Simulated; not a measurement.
Start from AlP in the zinc blende structure (space group F-43m, No. 216; a = 5.479 Å).

One thing is altered: a hydrostatic pressure of 2.1 GPa.

Levels (PAW): r2SCAN (500 eV, no SOC); HSE06+SOC (420 eV, with spin-orbit coupling).

The geometry is relaxed with r2SCAN.

```
Quantity                                    Value
----------------------------  -------------------
r2SCAN valence-band top at Γ  0.00, 0.00, 0.00 eV
r2SCAN band gap                           1.89 eV
```

Q: What does HSE06+SOC give at this geometry for the valence-band top at Γ and band gap?

A: The valence-band top at Γ (three highest Kramers pairs, from the VBM) changes from 0.00, 0.00, 0.00 eV to 0.00, 0.00, -0.07 eV; the band gap rises by 0.33 eV, from 1.89 eV to 2.22 eV. The threefold valence maximum splits by Δso ≈ 0.07 eV.

Single points use the geometry relaxed with r2SCAN. Their cutoffs differ, which shifts pressures a little. The hybrid gap comes from the SCF mesh plus the semilocal run's edge points and a few special points and is an upper bound. Differences between runs with and without spin-orbit coupling are approximate. Load acts through the strain it causes; cell and atoms are relaxed under it. Stability against distortions was not tested. Tetrahedral semiconductors of this kind turn to denser phases somewhere between about 1 and 50 GPa; those were not computed, so compressed cells here can lie past the real transition.
